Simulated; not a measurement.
The starting structures come from a database of crystals and need not be the phases stable at ambient conditions.

 Where the default PAW files enter, the runs use the earlier of the program's two default sets.

# Evanescent states of NbPO$_{5}$ (P4/nmm, not sure to be the ambient phase, 14 atoms a cell, 12.8 Å³ an atom, -7 GPa at this level) along the normal of (110)

Computed with PBEsol (plane waves, PAW).

No gap correction and no spin-orbit coupling; mid-gap values are interpolated between computed energies.

Energies count from the valence-band top; κ is the least over a 8×4 mesh across the current.

```csv
E (eV),κ (1/Å),where
0.07,0.182,Γ
0.23,0.303,Γ
0.38,0.336,Γ
0.53,0.350,Γ
0.68,0.361,Γ
0.82,___,Γ
0.97,___,Γ
1.12,___,Γ
1.27,___,Γ
1.43,___,Γ
1.57,___,Γ
1.73,___,Γ
1.88,___,Γ
2.02,___,Γ
2.17,___,Γ
2.33,___,Γ
2.48,0.312,Γ
2.62,0.284,Γ
2.77,0.246,Γ
2.92,0.191,Γ
3.08,0.083,Γ
```

Question: Some entries are withheld; supply them.

Answer: 
- 0.82, κ (1/Å): 0.369
- 0.97, κ (1/Å): 0.376
- 1.12, κ (1/Å): 0.380
- 1.27, κ (1/Å): 0.382
- 1.43, κ (1/Å): 0.383
- 1.57, κ (1/Å): 0.381
- 1.73, κ (1/Å): 0.377
- 1.88, κ (1/Å): 0.371
- 2.02, κ (1/Å): 0.362
- 2.17, κ (1/Å): 0.349
- 2.33, κ (1/Å): 0.333
